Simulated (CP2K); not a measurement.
Worked example: self-consistent single point of Yb (Fm-3m, 1 atom in the cell) in CP2K.

Level of theory: PBE, GPW, DZVP-MOLOPT-SR-GTH basis, GTH-PBE potentials (GTH_POTENTIALS) run with CP2K 2026.2.

The change in words: lattice scaled by 0.98. Reference geometry:
```
Yb
1.0
    3.87247     0.00000     0.00000
    1.93623     3.35365     0.00000
    1.93623     1.11789     3.16186
Yb
1
Direct
  0.00000   0.00000   0.00000
```

Reference input (self-consistent single point, DFT PBE, GPW, DZVP-MOLOPT-SR-GTH basis, GTH-PBE potentials (GTH_POTENTIALS)): CUTOFF = 800 Ry; REL_CUTOFF = 50 Ry; SMEAR/METHOD = FERMI_DIRAC; ELECTRONIC_TEMPERATURE = 1160.45 K; KPOINTS/SCHEME = MONKHORST-PACK 8 8 8; GAMMA_CENTERED = T; XC_FUNCTIONAL = PBE; Yb/BASIS_SET = DZVP-MOLOPT-SR-GTH-q24; Yb/POTENTIAL = GTH-PBE-q24; METHOD = GPW; EPS_DEFAULT = 1e-10; NGRIDS = 5. This run's input differs from it in these lines:

```diff
@@ -64,5 +64,5 @@
     &CELL
-      A 3.87246700 0.00000000 0.00000000
-      B 1.93623400 3.35365500 0.00000000
-      C 1.93623400 1.11788500 3.16185600
+      A 3.79501800 0.00000000 0.00000000
+      B 1.89750900 3.28658200 0.00000000
+      C 1.89750900 1.09552700 3.09861900
       PERIODIC XYZ
```

Output, abridged:

```
 SCF WAVEFUNCTION OPTIMIZATION

  Step     Update method      Time    Convergence         Total energy    Change
     1 NoMix/Diag. 0.20E+00      -     1.09360811      -233.9845125816 -2.34E+02
     2 Broy./Diag. 0.20E+00      -     0.30843076      -245.8990151446 -1.19E+01
     3 Broy./Diag. 0.20E+00      -     0.03264625      -230.3351381235  1.56E+01
     4 Broy./Diag. 0.20E+00      -     0.19205473      -231.8431691494 -1.51E+00
     5 Broy./Diag. 0.20E+00      -     0.05642012      -240.9682853776 -9.13E+00
     6 Broy./Diag. 0.20E+00      -     0.01655229      -237.3876559855  3.58E+00
   [... 10 lines left out ...]
    17 Broy./Diag. 0.20E+00      -     0.00002945      -233.8770378879  1.76E-02
    18 Broy./Diag. 0.20E+00      -     0.00002054      -233.8787529177 -1.72E-03
    19 Broy./Diag. 0.20E+00      -     0.00001296      -233.8798545589 -1.10E-03
    20 Broy./Diag. 0.20E+00      -     0.00000071      -233.8792775257  5.77E-04
  *** SCF run converged in    20 steps ***

  Overlap energy of the core charge distribution:               0.00000000000000
  Self energy of the core charge distribution:               -326.22077929861047
  Core Hamiltonian energy:                                     96.62247965725537
  Hartree energy:                                              17.10373973004425
  Exchange-correlation energy:                                -21.38109343107656
  Electronic entropic energy:                                  -0.00362420463819
  Fermi energy:                                                 0.21044218503682

  Total energy:                                              -233.87927752567788
  Total energy (extrapolated to T->0):                       -233.87746542335879

   [... lines left out ...]

 STRESS| Analytical stress tensor [bar]
 STRESS|                        x                   y                   z
 STRESS|      x       -2.04097045048E+04   2.41411152974E+00   1.70703262597E+00
 STRESS|      y        2.41411152974E+00  -2.04124619955E+04   9.84749056248E-01
 STRESS|      z        1.70703262597E+00   9.84749056248E-01  -2.04129650562E+04
 STRESS| 1/3 Trace                                            -2.04117105189E+04
```

The run converged in 20 iterations. Against the reference run the free energy falls by 36.9 meV/atom and the pressure goes from -2.82 to -2.04 GPa.

The starting cell comes from a database of computed structures (which also holds hypothetical and non-ambient phases and stackings), without a prior relaxation at this level. Its lattice was rescaled by a random factor within 2.5 % of one. For this run, on top of that: lattice scaled by 0.98. Spin polarisation is off. Values carry the incompleteness of an atom-centred basis. Here the small basis and the pseudopotential probably account for most of the tension and of the fall in energy: fcc Yb is a soft metal and both cells lie close to its real lattice constant, where converged PBE gives a pressure much nearer zero.

Cost on one core of a shared machine: roughly 8 min.
